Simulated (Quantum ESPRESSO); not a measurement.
Output of a Quantum ESPRESSO run (abridged):

```
     Message from routine setup:
     using ibrav=0 with symmetry is DISCOURAGED, use correct ibrav instead
     G-vector sticks info
     --------------------
     sticks:   dense  smooth     PW     G-vecs:    dense   smooth      PW
     Sum         817     817    253                15185    15185    2637

     bravais-lattice index     =            0
     lattice parameter (alat)  =       5.8820  a.u.
     unit-cell volume          =     143.8988 (a.u.)^3
     number of atoms/cell      =            2
     number of atomic types    =            2
     number of electrons       =         8.00
     number of Kohn-Sham states=            8
     kinetic-energy cutoff     =      85.0000  Ry
     charge density cutoff     =     340.0000  Ry
     scf convergence threshold =      1.0E-09
     mixing beta               =       0.5000
     number of iterations used =            8  plain     mixing
     Exchange-correlation= PBESOL
                           (   1   4  10   8   0   0   0)

     crystal axes: (cart. coord. in units of alat)
               a(1) = (   0.000000   0.707107   0.707107 )
               a(2) = (   0.707107   0.000000   0.707107 )
               a(3) = (   0.707107   0.707107   0.000000 )

     reciprocal axes: (cart. coord. in units 2 pi/alat)
               b(1) = ( -0.707107  0.707107  0.707107 )
               b(2) = (  0.707107 -0.707107  0.707107 )
               b(3) = (  0.707107  0.707107 -0.707107 )

     ./Al.upf
     Pseudo is Norm-conserving + core correction, Zval =  3.0
     Using radial grid of 1876 points,  6 beta functions with:

     ./N.upf
     Pseudo is Norm-conserving + core correction, Zval =  5.0
     Using radial grid of 1058 points,  4 beta functions with:

     atomic species   valence    mass     pseudopotential
     Al                3.00    26.98150     Al( 1.00)
     N                 5.00    14.00700     N ( 1.00)

      6 Sym. Ops. (no inversion) found

   Cartesian axes

     site n.     atom                  positions (alat units)
         1        Al     tau(   1) = (   0.0092744   0.0092744   0.0092744  )
         2        N      tau(   2) = (   0.3535534   0.3535534   0.3535534  )

     number of k points=    44  Fermi-Dirac smearing, width (Ry)=  0.0037
                       cart. coord. in units 2pi/alat
        k(    1) = (   0.0000000   0.0000000   0.0000000), wk =   0.0058309
        k(    2) = (   0.1010153   0.1010153  -0.1010153), wk =   0.0349854
        k(    3) = (   0.2020305   0.2020305  -0.2020305), wk =   0.0349854
   [... 41 lines left out ...]

     Dense  grid:    15185 G-vectors     FFT dimensions: (  36,  36,  36)

     Initial potential from superposition of free atoms

     starting charge       7.9977, renormalised to       8.0000

     Self-consistent Calculation

     iteration #  1     ecut=    85.00 Ry     beta= 0.50
     Davidson diagonalization with overlap
     ethr =  1.00E-02,  avg # of iterations =  4.7

     total energy              =     -25.35456376 Ry
     estimated scf accuracy    <       0.56686770 Ry

     iteration #  2     ecut=    85.00 Ry     beta= 0.50
     Davidson diagonalization with overlap
     ethr =  7.09E-03,  avg # of iterations =  2.0

     total energy              =     -25.51247913 Ry
     estimated scf accuracy    <       0.07736968 Ry

     iteration #  3     ecut=    85.00 Ry     beta= 0.50
     Davidson diagonalization with overlap
     ethr =  9.67E-04,  avg # of iterations =  1.2

     total energy              =     -25.52409282 Ry
     estimated scf accuracy    <       0.00443516 Ry

   [... 5 blocks of this kind left out ...]

     iteration #  9     ecut=    85.00 Ry     beta= 0.50
     Davidson diagonalization with overlap
     ethr =  1.24E-09,  avg # of iterations =  1.9

     total energy              =     -25.52493560 Ry
     estimated scf accuracy    <          4.6E-09 Ry

     iteration # 10     ecut=    85.00 Ry     beta= 0.50
     Davidson diagonalization with overlap
     ethr =  5.79E-11,  avg # of iterations =  2.7

     End of self-consistent calculation

          k = 0.0000 0.0000 0.0000 (  1917 PWs)   bands (ev):

    -8.1958   6.4735   6.6971   6.6971  10.5351  18.8586  18.8586  18.8961

          k = 0.1010 0.1010-0.1010 (  1901 PWs)   bands (ev):

    -7.9059   5.1821   6.4051   6.5942  11.7062  18.1261  18.9942  19.1040

   [... 42 blocks of this kind left out ...]

     the Fermi energy is     8.6998 ev

!    total energy              =     -25.52493560 Ry
     estimated scf accuracy    <          9.2E-10 Ry
     smearing contrib. (-TS)   =      -0.00000000 Ry
     internal energy E=F+TS    =     -25.52493560 Ry

     The total energy is F=E-TS. E is the sum of the following terms:
     one-electron contribution =      -1.12850426 Ry
     hartree contribution      =       5.61300764 Ry
     xc contribution           =      -8.38164456 Ry
     ewald contribution        =     -21.62779443 Ry

     convergence has been achieved in  10 iterations

     Forces acting on atoms (cartesian axes, Ry/au):

     atom    1 type  1   force =    -0.01761677   -0.01761677   -0.01761677
     atom    2 type  2   force =     0.01761677    0.01761677    0.01761677

     Total force =     0.043152     Total SCF correction =     0.000003

          total   stress  (Ry/bohr**3)                   (kbar)     P=      -30.16
  -0.00020503   0.00014037   0.00014037          -30.16       20.65       20.65
   0.00014037  -0.00020503   0.00014037           20.65      -30.16       20.65
   0.00014037   0.00014037  -0.00020503           20.65       20.65      -30.16

   JOB DONE.
```

**Question.** Write an input that gives this output.

**Answer.** Other spellings and defaults could give the same log, and not every line can be read from it. The input that was run (DFT, PBEsol, plane waves, PseudoDojo standard norm-conserving (PBESOL) pseudopotentials):

```fortran
&CONTROL
   calculation = 'scf'
   outdir = './tmp'
   pseudo_dir = './'
   tprnfor = .true.
   tstress = .true.
/
&SYSTEM
   ibrav = 0
   celldm(1) = 5.8819867447
   nat = 2
   ntyp = 2
   ecutwfc = 85
   occupations = 'smearing'
   smearing = 'fd'
   degauss = 0.0036749
/
&ELECTRONS
   conv_thr = 1.0d-9
   mixing_beta = 0.5
/
ATOMIC_SPECIES
Al    26.9815  Al.upf
N     14.0070  N.upf
ATOMIC_POSITIONS {crystal}
Al    0.0065580000    0.0065580000    0.0065580000
N     0.2500000000    0.2500000000    0.2500000000
K_POINTS {automatic}
7 7 7  0 0 0
CELL_PARAMETERS {alat}
   0.0000000000     0.7071067812     0.7071067812
   0.7071067812     0.0000000000     0.7071067812
   0.7071067812     0.7071067812     0.0000000000
```

The starting cell has typed, rounded lattice constants, without a prior relaxation at this level. Its lattice was rescaled by up to half a per cent. One atom was moved a little off its site on purpose. With a pressure of about -3 GPa the cell is away from its equilibrium volume at this level.
